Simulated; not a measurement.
The parent structure is CdSiP$_{2}$ in the chalcopyrite structure (space group I-42d, No. 122; a = 5.6441 Å, c = 10.5000 Å). Axes: x, y, z lie along a, b, c of the conventional cell.

The values are results of PBEsol (plane waves to 420 eV, PAW, no SOC), not measurements.

Now apply this change: tensor shear ε_yz = −2.13 % (engineering shear γ = -0.0426), atoms relaxed at fixed cell.

### Question
Predict the stress tensor and what it implies for the stiffness.

### Answer
Stress of the strained cell less that of the base (GPa, compression positive):
```
  -0.01    0.00    0.00
   0.00    0.02    2.31
   0.00    2.31    0.01
```

Then −Δσ/γ with γ = 2ε = -0.0426 gives secant stiffness values (nonlinear terms included at this strain): C44 ≈ 54 GPa.

As a check, the harmonic strain energy −½ V₀ Δσ:ε is 6.4 meV/atom; the computed energy rise is 6.4 meV/atom.

Stability against distortions was not tested.

The program is a code for electronic structure.
